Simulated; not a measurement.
Electronic density of states of amorphous germanium telluride (Ge$_{27}$Te$_{27}$), density 5.65 g/cm³, on a 2×2×2 Γ-centred mesh with a Gaussian width of 0.1 eV; energies count from the Fermi level. Cell and mesh are small, so fine structure isn't converged. All values below come from PBE, scalar-relativistic without spin-orbit coupling, PAW (unnamed code default set, large-core Te) (plane waves to 420 eV). Sampling: a 2×2×2 Γ-centred mesh; Fermi-Dirac width 0.05 eV; no spin polarisation. The levels at the Fermi energy are partly filled. A closed spacing in one fast-quenched cell at PBE doesn't show the material to be a metal.

Preparation: random packing, a CHGNet melt and quench, and a DFT relaxation. The hot cell started wider than the set density and was brought back towards it in steps. It is the lowest in DFT energy of 4 quenches. It is a model cell: composition and starting density were chosen by hand, and all elements were melted together. No dispersion term was used. A short ab initio anneal came between quench and relaxation. Its density started from a set value of 5.65 and ended at 5.65 g/cm³. The quench (nominally 21 K/ps over its main leg) was far faster than any real one, so the model tends to hold more defects than a real film. One small periodic cell is one sample of the glass; other quenches scatter about these values. The volume was held where the preparation left it, at a PBE pressure of 1.4 GPa. Stress components on the final sampling reach 1.5 GPa. On a 2×2×2 Γ-centred mesh force components of up to 0.27 eV/Å stay, since the relaxation ran on one k-point at (1/4, 1/4, 1/4).

| E - EF (eV) | states/(eV atom) |
|---|---|
| -12.00 | 0.35 |
| -11.90 | 0.37 |
| -11.80 | 0.44 |
| -11.70 | 0.46 |
| -11.60 | 0.47 |
| -11.50 | 0.55 |
| -11.40 | 0.62 |
| -11.30 | 0.58 |
| -11.20 | 0.55 |
| -11.10 | 0.60 |
| -11.00 | 0.68 |
| -10.90 | 0.74 |
| -10.80 | 0.68 |
| -10.70 | 0.45 |
| -10.60 | 0.17 |
| -10.50 | 0.03 |
| -10.40 | 0.00 |
| -10.30 | 0.00 |
| -10.20 | 0.00 |
| -10.10 | 0.00 |
| -10.00 | 0.00 |
| -9.90 | 0.00 |
| -9.80 | 0.00 |
| -9.70 | 0.04 |
| -9.60 | 0.13 |
| -9.50 | 0.15 |
| -9.40 | 0.09 |
| -9.30 | 0.14 |
| -9.20 | 0.18 |
| -9.10 | 0.17 |
| -9.00 | 0.20 |
| -8.90 | 0.26 |
| -8.80 | 0.33 |
| -8.70 | 0.33 |
| -8.60 | 0.21 |
| -8.50 | 0.20 |
| -8.40 | 0.25 |
| -8.30 | 0.31 |
| -8.20 | 0.38 |
| -8.10 | 0.37 |
| -8.00 | 0.42 |
| -7.90 | 0.46 |
| -7.80 | 0.45 |
| -7.70 | 0.45 |
| -7.60 | 0.45 |
| -7.50 | 0.41 |
| -7.40 | 0.38 |
| -7.30 | 0.38 |
| -7.20 | 0.32 |
| -7.10 | 0.33 |
| -7.00 | 0.36 |
| -6.90 | 0.30 |
| -6.80 | 0.27 |
| -6.70 | 0.26 |
| -6.60 | 0.23 |
| -6.50 | 0.18 |
| -6.40 | 0.15 |
| -6.30 | 0.08 |
| -6.20 | 0.02 |
| -6.10 | 0.07 |
| -6.00 | 0.13 |
| -5.90 | 0.12 |
| -5.80 | 0.04 |
| -5.70 | 0.00 |
| -5.60 | 0.00 |
| -5.50 | 0.00 |
| -5.40 | 0.00 |
| -5.30 | 0.00 |
| -5.20 | 0.00 |
| -5.10 | 0.00 |
| -5.00 | 0.01 |
| -4.90 | 0.07 |
| -4.80 | 0.20 |
| -4.70 | 0.33 |
| -4.60 | 0.42 |
| -4.50 | 0.48 |
| -4.40 | 0.54 |
| -4.30 | 0.58 |
| -4.20 | 0.55 |
| -4.10 | 0.52 |
| -4.00 | 0.60 |
| -3.90 | 0.69 |
| -3.80 | 0.66 |
| -3.70 | 0.61 |
| -3.60 | 0.64 |
| -3.50 | 0.69 |
| -3.40 | 0.63 |
| -3.30 | 0.66 |
| -3.20 | 0.68 |
| -3.10 | 0.64 |
| -3.00 | 0.64 |
| -2.90 | 0.64 |
| -2.80 | 0.67 |
| -2.70 | 0.70 |
| -2.60 | 0.70 |
| -2.50 | 0.74 |
| -2.40 | 0.77 |
| -2.30 | 0.75 |
| -2.20 | 0.80 |
| -2.10 | 0.79 |
| -2.00 | 0.74 |
| -1.90 | 0.70 |
| -1.80 | 0.72 |
| -1.70 | 0.77 |
| -1.60 | 0.78 |
| -1.50 | 0.75 |
| -1.40 | 0.73 |
| -1.30 | 0.74 |
| -1.20 | 0.72 |
| -1.10 | 0.60 |
| -1.00 | 0.57 |
| -0.90 | 0.57 |
| -0.80 | 0.61 |
| -0.70 | 0.68 |
| -0.60 | 0.63 |
| -0.50 | 0.57 |
| -0.40 | 0.49 |
| -0.30 | 0.43 |
| -0.20 | 0.36 |
| -0.10 | 0.30 |
| 0.00 | 0.25 |
| 0.10 | 0.17 |
| 0.20 | 0.15 |
| 0.30 | 0.19 |
| 0.40 | 0.20 |
| 0.50 | 0.23 |
| 0.60 | 0.36 |
| 0.70 | 0.36 |
| 0.80 | 0.32 |
| 0.90 | 0.43 |
| 1.00 | 0.47 |
| 1.10 | 0.47 |
| 1.20 | 0.52 |
| 1.30 | 0.56 |
| 1.40 | 0.52 |
| 1.50 | 0.53 |
| 1.60 | 0.59 |
| 1.70 | 0.68 |
| 1.80 | 0.72 |
| 1.90 | 0.68 |
| 2.00 | 0.61 |
| 2.10 | 0.62 |
| 2.20 | 0.71 |
| 2.30 | 0.72 |
| 2.40 | 0.71 |
| 2.50 | 0.71 |
| 2.60 | 0.74 |
| 2.70 | 0.76 |
